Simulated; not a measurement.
**Li2Se: stress against strain**

Li2Se (antifluorite, Fm-3m, 17.508 Å³/atom at rest) under an equal strain ε in the (111) plane with the normal axis free, as in a coherent film. PBEsol in a plane-wave DFT program (PAW, default set), 420 eV, 10×10×10 Γ-centred mesh, Fermi-Dirac smearing 0.05 eV; ions are relaxed within the symmetry of each cell. Stress is positive for a compressed cell.

Here s stands for strain and y for stress xx.

| strain (%) | stress xx (GPa) |
|---|---|
| -2.50 | ? |
| -1.25 | 1.08 |
| -0.83 | 0.71 |
| -0.42 | 0.35 |
| 0.00 | 0.00 |
| 0.42 | -0.33 |
| 0.83 | -0.65 |
| 1.25 | -0.97 |

The 7 complete rows are fitted with a straight line, y against s. Means: s 0, y 0.027. About the means, the sum of products is -3.9769 and the sum of squares of s is 4.8556; the slope is their ratio. Least squares gives y = 0.027 - 0.8190·s. Residuals (row less fit): 0.029, 0.003, -0.021, -0.027, -0.013, 0.003, 0.027; standard error 0.024 (degrees of freedom: 5). The slope gives the biaxial elastic modulus of this plane = 82 ± 1.1 GPa.

What does the fit predict for y at s = -2.50, and how far is the calculated value from it?

y = 0.027 - 0.8190 × (-2.50) = 2.075 GPa. The calculation gives 2.28 GPa, 0.205 GPa above the prediction (6.3 % of the range of y in the table). The row lies outside the fitted rows, so this is an extrapolation. From the scatter of the fitted rows alone, a prediction at this place has a standard error of 0.038 GPa, so the miss is 5.4 times that.

One order more, fitted to all 13 runs of the series, follows each within 0.01, so the miss is the next term of a smooth law. Rows are the converged runs of the series near zero and its far end; series whose fitted rows scatter by over a few per cent of the range, as at a crossing or softening among them, aren't shown in this form. Most that stay on the fit to the last digits aren't either.
